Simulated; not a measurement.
Base system: SnSe2 in the CdI2 type structure (space group P-3m1, No. 164; a = 3.826 Å, c = 6.231 Å; layered, stacked along the Cartesian z axis).

Method: r2SCAN+rVV10 (PAW; 500 eV plane waves; no SOC).

For the base:

The smallest direct gap is 1.49 eV. The band gap is 0.94 eV and the gap character comes out as indirect, K–Γ (71 % along) → k = (0, -1/2, 1/3) in the run's primitive reciprocal basis.

Now apply this change: full substitution Se → S, then cell and atoms are relaxed.

Tabulated Pauling electronegativity and covalent radius: Se 2.55, 1.20 Å; S 2.58, 1.05 Å.

### Question
How does this affect the smallest direct gap?

### Answer
The smallest direct gap grows by 0.74 eV to 2.23 eV.

### Question
Predict the new band gap.

### Answer
The band gap rises by 0.82 eV, from 0.94 eV to 1.76 eV.

### Question
Estimate the effect on the gap character.

### Answer
The gap character goes from indirect, K–Γ (71 % along) → k = (0, -1/2, 1/3) in the run's primitive reciprocal basis to indirect, Γ → L–M (33 % along).

Stability against distortions was not tested.
